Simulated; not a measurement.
Start of a relaxation of (Mg,Al)(Si,Al)N2 alloy cell Al2MgN4Si (beta-NaFeO2 type (Pna2_1) start), prepared with a machine-learned potential:

```xyz
32
Lattice="-5.4195 0.0050 -5.0488 5.4195 0.0050 -5.0488 0.0000 -6.2651 -5.0424" Properties=species:S:1:pos:R:3 pbc="T T T"
Mg     3.1586    -0.7740    -5.0685
Mg    -2.2609    -0.7740    -5.0685
Al     2.2144    -5.4830    -7.5796
Al    -3.2050    -5.4830    -7.5796
Mg    -0.4489    -3.9015   -12.6385
Mg    -0.4489    -3.9065    -7.5897
Al     0.4953    -2.3504    -5.0584
Al     0.4953    -2.3454   -10.1071
Si     0.4530    -5.4754   -10.0924
Si     0.4530    -5.4804    -5.0437
Al    -0.3910    -0.7837    -2.5309
Al    -0.3910    -0.7787    -7.5797
Si     2.2567    -2.3428    -7.5712
Si    -3.1627    -2.3428    -7.5712
Al     3.1007    -3.9112   -10.1009
Al    -2.3187    -3.9112   -10.1009
N     -2.2574    -0.8553    -2.9541
N     -2.2574    -0.8503    -8.0029
N     -3.3259    -5.3799   -10.7332
N      2.0936    -5.3799   -10.7332
N     -0.4524    -3.9829   -10.5241
N     -0.4524    -3.9879    -5.4753
N      0.6161    -2.2474    -8.2120
N      0.6161    -2.2524    -3.1632
N      2.9898    -3.8349    -8.2002
N     -2.4296    -3.8349    -8.2002
N      2.2189    -2.4416    -5.8177
N     -3.2006    -2.4416    -5.8177
N      5.1394    -0.7024    -5.6790
N     -0.2801    -0.7024    -5.6790
N      0.4909    -5.5742    -8.3389
N      0.4909    -5.5692   -13.3876
```

Method: PBE (plane waves to 420 eV, PAW). No spin–orbit coupling. Its k-point mesh 4×4×4, Fermi–Dirac width 0.01 eV.

Held fixed: nothing of the cell; free forces relaxed under 0.03 eV/Å.

Q: What does it relax into, and how much energy is released?

A: The energy falls by 0.055 eV, and the end has space group Pc, which the start had and the run cannot lower.

```xyz
32
Lattice="-5.4613 0.0019 -5.0326 5.4613 0.0019 -5.0326 0.0000 -6.2522 -5.0301" Properties=species:S:1:pos:R:3 pbc="T T T"
Mg     3.1868    -0.7720    -5.0830
Mg    -2.2745    -0.7720    -5.0830
Al     2.2203    -5.4738    -7.5567
Al    -3.2410    -5.4738    -7.5567
Mg    -0.4562    -3.8963   -12.6306
Mg    -0.4562    -3.8981    -7.5980
Al     0.5103    -2.3477    -5.0417
Al     0.5103    -2.3459   -10.0742
Si     0.4611    -5.4672   -10.0579
Si     0.4611    -5.4691    -5.0253
Al    -0.4015    -0.7843    -2.5278
Al    -0.4015    -0.7824    -7.5603
Si     2.2695    -2.3411    -7.5428
Si    -3.1918    -2.3411    -7.5428
Al     3.1322    -3.9085   -10.0754
Al    -2.3291    -3.9085   -10.0754
N     -2.2690    -0.8637    -2.9529
N     -2.2690    -0.8618    -7.9855
N     -3.3569    -5.3683   -10.6860
N      2.1044    -5.3683   -10.6860
N     -0.4616    -3.9879   -10.5005
N     -0.4616    -3.9898    -5.4680
N      0.6263    -2.2422    -8.1710
N      0.6263    -2.2441    -3.1385
N      3.0095    -3.8263    -8.1704
N     -2.4518    -3.8263    -8.1704
N      2.2408    -2.4408    -5.7871
N     -3.2205    -2.4408    -5.7871
N      5.1824    -0.7002    -5.6553
N     -0.2789    -0.7002    -5.6553
N      0.4899    -5.5669    -8.3022
N      0.4899    -5.5650   -13.3347
```
